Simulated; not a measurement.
For HgF (I4/mmm, No. 139; cell taken from a computed entry), PBE-D3(BJ) (PAW) gives:

| Item | Result |
|---|---|
| lattice parameter a | 3.752 Å |
| lattice parameter c | 10.940 Å |
| cohesive energy | 2.06 eV/atom |

### Question
What does r²SCAN+rVV10 (PAW) give for the same quantities?

### Answer

- lattice constant a: 3.594 Å (shrinks by 4.2 %)
- lattice parameter c: 11.013 Å (increases by 0.7 %)
- cohesive energy: 2.19 eV/atom (increases by 0.13 eV/atom)

Changes are worked out from the printed values.

Unless a cell is named, each level is at its own relaxed cell (PBE-D3(BJ) 19.25, r²SCAN+rVV10 17.78 Å³/atom).

Levels without +SOC leave out spin–orbit coupling, which shifts energies and cells of such heavy elements.

Caveats: the relaxation could not lower the start's symmetry, so the cell can be a saddle point above a distorted one (PBE-D3(BJ), r²SCAN+rVV10). The program's density-functional and Hartree–Fock values are scalar-relativistic unless marked +SOC, with PAW data made under PBE.
